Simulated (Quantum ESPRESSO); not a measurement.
How a calculation on InN (P6_3mc, 8 atoms in the cell) responds to its settings

```
CELL_PARAMETERS angstrom
      3.39888     0.00000     0.00000
     -1.69944     2.94352     0.00000
      0.00000     0.00000    11.12706
ATOMIC_POSITIONS crystal
  In 0.00000 0.00000 0.00000
  In 0.00000 0.00000 0.50000
  In 0.66667 0.33333 0.75018
  In 0.33333 0.66667 0.25018
  N  0.00000 0.00000 0.81216
  N  0.00000 0.00000 0.31216
  N  0.66667 0.33333 0.56329
  N  0.33333 0.66667 0.06329
```

Base run A: PBE, GBRV 1.5 ultrasoft (PBE) pseudopotentials run with Quantum ESPRESSO, self-consistent single point.

Its settings: ecutwfc = 40 Ry; ecutrho = 200 Ry; occupations = smearing; smearing = gaussian; degauss = 0.0073499 Ry; potentials = {In: in_pbe_v1.4.uspp.F.UPF, N: n_pbe_v1.2.uspp.F.UPF}; K_POINTS = automatic 9 9 2 1 1 1; conv_thr = 1e-10 Ry; mixing_beta = 0.4.

The starting cell was generated: these elements placed on a structure prototype, without a prior relaxation; it need not be a known phase or ordering of this composition. Its lattice was rescaled by a random factor within 2.5 % of one. In the base run, with a pressure of about 23 GPa the cell is away from its equilibrium volume at this level. The shifted mesh does not hold Γ, so a gap read on it misses any band edge there.

Run A gave: pressure (GPa) 22.55; largest force (eV/Å) 0.124; gap on the mesh (eV) 0.970.

Runs:
- B: pseudopotentials: {In: in_pbe_v1.4.uspp.F.UPF, N: n_pbe_v1.2.uspp.F.UPF} → {In: in_lda_v1.4.uspp.F.UPF, N: n_lda_v1.2.uspp.F.UPF} [LDA (PZ)]
- C: pseudopotentials: {In: in_pbe_v1.4.uspp.F.UPF, N: n_pbe_v1.2.uspp.F.UPF} → {In: in_pbesol_v1.4.uspp.F.UPF, N: n_pbesol_v1.2.uspp.F.UPF} [PBEsol]
- D: input_dft: default → rpbe [RPBE]
- E: input_dft: default → revpbe [revPBE]
- F: input_dft: default → blyp [BLYP]
- G: input_dft: default → wc [Wu-Cohen GGA]
- H: input_dft: default → pw91 [PW91]
- I: input_dft: default → vdw-df2 [vdW-DF2]
- J: input_dft: default → vdw-df-cx [vdW-DF-cx]
- K: input_dft: default → rvv10 [rVV10]

Question: What does run B change against A?

Answer: The pressure goes from 22.55 to 12.08 GPa, the largest force moves little (0.124 to 0.126 eV/Å) and the gap on the mesh goes from 0.970 to 0.941 eV.

Question: What does run D change against A?

Answer: The pressure goes from 22.55 to 25.67 GPa, the largest force stays at 0.124 eV/Å and the gap on the mesh goes from 0.970 to 1.024 eV.

Question: What does run I change against A?

Answer: The pressure goes from 22.55 to 33.00 GPa, the largest force moves little (0.124 to 0.126 eV/Å) and the gap on the mesh goes from 0.970 to 0.982 eV.

```json
[
 {"run": "A", "pressure (GPa)": "22.55", "largest force (eV/Å)": "0.124", "gap on the mesh (eV)": "0.970"},
 {"run": "B", "pressure (GPa)": "12.08", "largest force (eV/Å)": "0.126", "gap on the mesh (eV)": "0.941"},
 {"run": "C", "pressure (GPa)": "16.57", "largest force (eV/Å)": "0.124", "gap on the mesh (eV)": "0.931"},
 {"run": "D", "pressure (GPa)": "25.67", "largest force (eV/Å)": "0.124", "gap on the mesh (eV)": "1.024"},
 {"run": "E", "pressure (GPa)": "24.80", "largest force (eV/Å)": "0.124", "gap on the mesh (eV)": "1.009"},
 {"run": "F", "pressure (GPa)": "28.96", "largest force (eV/Å)": "0.129", "gap on the mesh (eV)": "1.015"},
 {"run": "G", "pressure (GPa)": "17.43", "largest force (eV/Å)": "0.124", "gap on the mesh (eV)": "0.906"},
 {"run": "H", "pressure (GPa)": "22.30", "largest force (eV/Å)": "0.125", "gap on the mesh (eV)": "0.966"},
 {"run": "I", "pressure (GPa)": "33.00", "largest force (eV/Å)": "0.126", "gap on the mesh (eV)": "0.982"},
 {"run": "J", "pressure (GPa)": "17.88", "largest force (eV/Å)": "0.122", "gap on the mesh (eV)": "0.927"},
 {"run": "K", "pressure (GPa)": "25.74", "largest force (eV/Å)": "0.124", "gap on the mesh (eV)": "0.915"}
]
```
